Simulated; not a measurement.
Pd (fcc), {110} plane, cut in the gap of 1.39 Å, slip along 1/2<110>. One fault in a tilted periodic cell of 10 layers (13.950 Å high, held); atoms relax along the normal alone, which with the held height raises the peaks somewhat. Slip vector 2.790 Å long. k-points: Γ-centred 10×14×3 mesh; occupations: Fermi-Dirac, 0.10 eV; spin polarisation not allowed. Scalar-relativistic, no spin-orbit coupling.

Problem. Give the shape of the fault-energy line (peak, inner minima, steepest slope) at the level PBE.

Solution. 
- highest fault energy on the line: 640 mJ/m² at 0.50 of the slip
- inner minima (faults that can rest on this line): none on the points computed
- steepest rise (ideal shear stress of rigid slip, from neighbouring points): 7.4 GPa
- pressure of the held cell at the peak: 1.93 GPa
(fraction of slip, γ (mJ/m²)): (0.000, 0); (0.083, 59); (0.167, 207); (0.250, 379); (0.333, 521); (0.417, 609); (0.500, 640); (0.583, 612); (0.667, 525); (0.750, 387); (0.833, 217); (0.917, 72)
